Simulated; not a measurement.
A computed series for SiC: response to strain

Start from SiC (space group P6_3mc, No. 186; a = 3.058 Å, c = 10.012 Å).

Strains are applied to the cell and any free atomic positions relax.

Calculations: unnamed code, LDA, PAW, cutoff 420 eV, spin-orbit coupling left out.

Candidates:
(a) isotropic strain +1.50 %
(b) isotropic strain +2.25 %
(c) isotropic strain +3.00 %
(d) isotropic strain +0.75 %

Notes on the quantities. energy relative to the base: free energy F.

Task: Order them by energy relative to the base, highest first.

Result: (c) isotropic strain +3.00 % (+54 meV/atom), (b) isotropic strain +2.25 % (+31 meV/atom), (a) isotropic strain +1.50 % (+14 meV/atom), (d) isotropic strain +0.75 % (+3.6 meV/atom)

Stability against distortions was not tested.
